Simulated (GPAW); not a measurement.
# How a calculation on KNbO₃ (Pm-3m, 5 atoms in the cell) responds to its settings

```yaml
crystal:
  lattice:
    - [3.93570, 0.00000, 0.00000]
    - [0.00000, 3.93570, 0.00000]
    - [0.00000, 0.00000, 3.93570]
  atoms:
    - { symbol: K, position: [0.00000, 0.00000, 0.00000] }
    - { symbol: Nb, position: [0.50000, 0.50000, 0.50000] }
    - { symbol: O, position: [0.00000, 0.50000, 0.50000] }
    - { symbol: O, position: [0.50000, 0.00000, 0.50000] }
    - { symbol: O, position: [0.50000, 0.50000, 0.00000] }
```

Base run A: PBE, GPAW PAW datasets PBE (gpaw-data 1.0.1) run with GPAW, self-consistent single point.

Its settings: mode = pw; ecut = 950 eV; xc = PBE; kpts = 4 4 4; mesh shift (steps) = 0 0 0; occupations.name = fermi-dirac; occupations.width = 0 eV; nbands = -6; convergence.density = 1e-05 e/electron; convergence.energy = 1e-05 eV/electron; convergence.bands = -4; symmetry.symmorphic = false; symmetry.tolerance = 0.0005; maxiter = 120.

The starting cell comes from a database of computed structures (which also holds hypothetical and non-ambient phases and stackings), without a prior relaxation at this level. Its lattice was rescaled by a random factor within 2.5 % of one.

ΔF is the free energy per atom less that of run A. A dash stands where there is no value to compare (another energy zero or no entropy term, no result, no spin, no clean gap, or a mesh too coarse for one). 

```tsv
run	kpts	ΔF (meV/atom)	gap on the mesh (eV)	k-points	ending
A	4 4 4	0.00	1.620	10	converged
B	1 1 1	–	–	1	not converged
C	2 2 2	212.7	1.238	4	converged
D	3 3 3	26.2	1.865	4	converged
```

Run D against A: The free energy goes up by 26.2 meV/atom and the gap on the mesh goes from 1.620 to 1.865 eV. The 3 3 3 mesh misses the zone corner R (0.5, 0.5, 0.5), where run A has its valence band maximum.

Run C against A: The free energy rises by 213 meV/atom and the gap on the mesh goes from 1.620 to 1.238 eV.

Run B against A: The run ended unconverged after 120 iterations.
